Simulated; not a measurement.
The complex Ti vacancy + Cu on the Ti site in rock-salt TiN (the Ti site; Ti 3.00 Å away) and its isolated parts, neutral cells.

Calculation: PBE, PAW (plane waves to 420 eV). Cell and caveats: 64-site cell; 4×4×4 shifted k-points; no Hubbard U; not converged in cell size; the relaxation kept the symmetry of the starting site.

```json
[
 {"defect": "Ti vacancy", "charge": "0", "E_f, elements as references (eV)": "3.36"},
 {"defect": "Cu on the Ti site", "charge": "0", "E_f, elements as references (eV)": "4.85"}
]
```

Q: Is the neutral complex bound against its isolated parts, and by how much?

A: The complex has charge 0 and E_f = 8.08 eV: 3.36 + 4.85 − (8.08) = 0.13 eV, within the error of this cell, so no clear binding.
